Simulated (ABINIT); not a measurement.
## Short convergence ladders for LiF (Fm-3m, 2 atoms in the cell)

```
LiF
1.0
    0.00000     2.02104     2.02104
    2.02104     0.00000     2.02104
    2.02104     2.02104     0.00000
Li F
1 1
Direct
  0.00000   0.00000   0.00000
  0.50000   0.50000   0.50000
```

Base method: PBE, PAW (JTH v2.0 PBE PAW) (plane waves; ABINIT 10.0.3).

Base settings: pseudos = [Li.GGA_PBE-JTH.xml, F.GGA_PBE-JTH.xml]; ecut = 653 eV; pawecutdg = 1306 eV; pawxcdev = 0; ixc = 11; occopt = 3; tsmear = 0.05 eV; ngkpt = 10 10 10; nshiftk = 1; shiftk = 0 0 0.

Core times come from one kind of shared machine, to one figure; runs under 30 s give none.

**The force threshold of a relaxation**

On LiF (I4mm, 2 atoms in the cell): one atom moved by 0.15 angstrom.

In this ladder: ionmov = 2; ntime = 40.

The mesh stays at the base's, so the ladder's end is converged at best in this setting alone.

Only quantities that move along the ladder and can be compared are tabulated.

| tolmxf | free energy less the last step's (meV/atom) | largest force left (eV/Å) | relaxation steps | core time / last (rough) |
|---|---|---|---|---|
| 0.00389 Ha/bohr | 0.57 | 0.0623 | 3 | 0.7 |
| 0.00194 Ha/bohr | 0.57 | 0.0623 | 3 | 1 |
| 0.000972 Ha/bohr | 0.02 | 0.0123 | 4 | 1 |
| 0.000583 Ha/bohr | 0.02 | 0.0123 | 4 | 1 |
| 0.000389 Ha/bohr | 0.02 | 0.0123 | 4 | 1 |
| 0.000194 Ha/bohr | 0.00 | 0.0002 | 5 | 2 |
| 9.72e-05 Ha/bohr | 0.00 | 0.0002 | 5 | 2 |
| 3.89e-05 Ha/bohr | 0.00 | 0.0002 | 5 | 2 |
| 1.94e-05 Ha/bohr | 0.00 | 0.0002 | 5 | 1 |

The last four runs took the same five steps to the same result, so the differences between their core times are noise of the shared machine, not an effect of tolmxf.

Coarsest tolmxf that holds the largest force left within 0.005 eV/Å of the last step, with all finer ones: 0.000194 Ha/bohr; the step before is off by 0.012 eV/Å.

Coarsest tolmxf that holds the free energy within 0.5 meV/atom of the last step, with all finer ones: 0.000972 Ha/bohr; the step before is off by 0.57 meV/atom.

Two neighbours can agree and both be off: 0.00389 Ha/bohr and 0.00194 Ha/bohr differ by 0.00 meV/atom in the free energy, yet lie about 0.57 meV/atom from the last step.

**The size of the supercell around a displaced atom**

On LiF (Fm-3m, 4 atoms in the cell), and larger cells.

Steps: 2 x 1 x 1 supercell, one F atom moved by 0.02 angstrom along z; 2 x 2 x 1 supercell, one F atom moved by 0.02 angstrom along z; and so on, with the mesh thinned in proportion.

Only quantities that move along the ladder and can be compared are tabulated.

```csv
atoms,largest change of a force by the displacement (eV/Å),core time / last (rough)
4,0.0782,0.3
8,0.1081,0.4
16,0.1041,1
```

Smallest size that holds the largest change of a force by the displacement within 0.005 eV/Å: not settled: the last two steps still differ by 0.0040 eV/Å, over half the tolerance, so the ladder does not show it.

On the base run: the starting cell has typed, rounded lattice constants, without a prior relaxation at this level. Its lattice was rescaled by up to half a per cent.
